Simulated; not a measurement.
Terminations of the (111) surface of germanium, measured from the surface 'H on every dangling bond'. Atoms come from or go to: C: graphite, Cl: ½ Cl2(g), Ga: alpha gallium, Ge: germanium, H: ½ H2(g), P: black phosphorus, Si: silicon, Sn: beta tin. ΔE is the energy of forming the row's surface from that one (negative: more stable at these reservoirs); the vacuum level's shift is aligned on the shared bottom. No zero-point or thermal terms. These are constructed structures in small cells; real faces may alloy, dewet or reconstruct in larger ones, and not all known structures of the face are among them. Slabs of about 15 Å with all that they carry, Fermi-Dirac smearing of 0.025 eV. Bottom of the slabs: built like the top, H on every dangling bond, free. Relaxed from the named starts with such symmetry as they have, on meshes of like density; energies extrapolated to zero smearing; no spin-orbit coupling, no U. Spin-polarised runs, if any, are marked in brackets, and their order is one that fits the cell; the others ran without spin. A dash marks a value that is undefined for that row (no clear gap, or no work function of a gapped slab) or was not read reliably on its mesh.

Level of theory: PBE (plane waves to 420 eV, PAW).

| surface | atoms added per 1x1 | ΔE per 1x1 (eV) | shift of the vacuum level (eV) | work function (eV) |
|---|---|---|---|---|
| C on one of 1 atoms under the surface, no caps [spin, 0.6 μB a cell] | +1 C, -1 Ge, -1 H | 3.73 | -0.32 | 4.13 |
| Ga on one of 1 atoms under the surface, Cl on every dangling bond [spin start, no net moment] | +1 Cl, +1 Ga, -1 Ge, -1 H | ___ | 1.53 | – |
| H on every dangling bond | none | 0.00 | 0.00 | – |
| Ga on one of 1 atoms under the surface, H on every dangling bond [spin start, no net moment] | +1 Ga, -1 Ge | 0.43 | 0.53 | – |
| C on one of 1 surface atoms, no caps [spin, 0.9 μB a cell] | +1 C, -1 Ge, -1 H | 4.27 | 0.59 | 5.06 |
| C on one of 1 atoms of the third shell, Cl on every dangling bond | +1 C, +1 Cl, -1 Ge, -1 H | 1.77 | 1.45 | – |
| C on one of 1 surface atoms, H on every dangling bond | +1 C, -1 Ge | ___ | -0.49 | 3.99 |
| P on one of 1 atoms of the third shell, H on every dangling bond [spin start, no net moment] | -1 Ge, +1 P | ___ | -0.46 | – |
| Sn on one of 1 surface atoms, no caps [spin start, no net moment] | -1 Ge, -1 H, +1 Sn | 0.65 | 0.35 | – |
| Sn on one of 1 surface atoms, Cl on every dangling bond | +1 Cl, -1 Ge, -1 H, +1 Sn | ___ | 1.80 | – |
| Si on one of 1 atoms of the third shell, H on every dangling bond | -1 Ge, +1 Si | 0.08 | -0.01 | – |
| C on one of 1 atoms under the surface, Cl on every dangling bond | +1 C, +1 Cl, -1 Ge, -1 H | 1.59 | 1.92 | – |

Task: Some entries are withheld; supply them.

Result: 
- Ga on one of 1 atoms under the surface, Cl on every dangling bond [spin start, no net moment], ΔE per 1x1 (eV): -1.10
- C on one of 1 surface atoms, H on every dangling bond, ΔE per 1x1 (eV): 2.43
- P on one of 1 atoms of the third shell, H on every dangling bond [spin start, no net moment], ΔE per 1x1 (eV): 0.44
- Sn on one of 1 surface atoms, Cl on every dangling bond, ΔE per 1x1 (eV): -1.09
